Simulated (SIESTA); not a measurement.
# Convergence study of the k-point mesh for AgCl (I4mm, 2 atoms in the cell)

```
AgCl
1.0
    0.00000     2.76112     2.76112
    2.76112     0.00000     2.76112
    2.76112     2.76112     0.00000
Ag Cl
1 1
Cartesian
  0.00000   0.00000   0.05000
  2.76112   2.76112   2.76112
```

Method: GGA PBE, numerical atomic orbitals DZP, PseudoDojo PBE standard norm-conserving potentials (rewritten from UPF to PSML) run with SIESTA.

Base settings: XC.functional = GGA; XC.authors = PBE; potentials = PseudoDojo PBE standard; PAO.BasisSize = DZP; PAO.EnergyShift = 0.01 Ry; MeshCutoff = 300 Ry; kgrid.MonkhorstPack = 8 8 8; OccupationFunction = FD; ElectronicTemperature = 0.02 eV; MaxSCFIterations = 150.

The second cell is the first with its lattice scaled by 0.98.

Only quantities that move along the ladder and can be compared are tabulated.

Core times come from one kind of shared machine, to one figure; runs under 30 s give none.

The starting cell has typed, rounded lattice constants, without a prior relaxation at this level. Its lattice was rescaled by up to half a per cent. One atom was moved a little off its site on purpose. Values carry the incompleteness of an atom-centred basis.

Steps (kgrid.MonkhorstPack): 2 2 2; 3 3 3; 4 4 4; 5 5 5; 6 6 6; 7 7 7; 8 8 8; 9 9 9; 10 10 10; 11 11 11; 12 12 12; 13 13 13; 15 15 15; 16 16 16; 18 18 18; 20 20 20; 22 22 22.

Question: What is the coarsest kgrid.MonkhorstPack that holds the energy of the compressed cell less the first within 1 meV/atom of the last step, with all finer ones?

Answer: 5 5 5; the step before is off by 1.3 meV/atom.

Question: What is the coarsest kgrid.MonkhorstPack that holds the free energy within 0.5 meV/atom of the last step, with all finer ones?

Answer: 6 6 6; the step before is off by 0.97 meV/atom.

Question: What is the coarsest kgrid.MonkhorstPack that holds the pressure within 0.05 GPa of the last step, with all finer ones?

Answer: 5 5 5; the step before is off by 0.15 GPa.

```tsv
kgrid.MonkhorstPack	free energy less the last step's (meV/atom)	energy of the compressed cell less the first (meV/atom)	pressure (GPa)	largest difference of a force vector from the last step's (eV/Å)	gap on the mesh (eV)	core time / last (rough)
2 2 2	370.61	51.54	4.48	0.099	1.043	–
3 3 3	30.21	10.88	-0.28	0.006	1.521	–
4 4 4	5.77	7.87	-0.65	0.002	1.131	–
5 5 5	0.97	6.77	-0.77	0.000	1.282	–
6 6 6	0.22	6.61	-0.79	0.000	1.134	–
7 7 7	0.05	6.56	-0.79	0.000	1.211	–
8 8 8	0.01	6.55	-0.80	0.000	1.134	–
9 9 9	0.00	6.54	-0.80	0.000	1.181	–
10 10 10	0.00	6.54	-0.80	0.000	1.134	–
11 11 11	0.00	6.54	-0.80	0.000	1.165	0.2
12 12 12	0.00	6.54	-0.80	0.000	1.134	0.2
13 13 13	0.00	6.54	-0.80	0.000	1.157	0.3
15 15 15	0.00	6.54	-0.80	0.000	1.151	0.3
16 16 16	0.00	6.54	-0.80	0.000	1.134	0.5
18 18 18	0.00	6.54	-0.80	0.000	1.134	0.5
20 20 20	0.00	6.54	-0.80	0.000	1.134	0.8
22 22 22	0.00	6.54	-0.80	0.000	1.134	1
```

The gap on the mesh jumps up and down from mesh to mesh; it is no smooth measure of convergence.
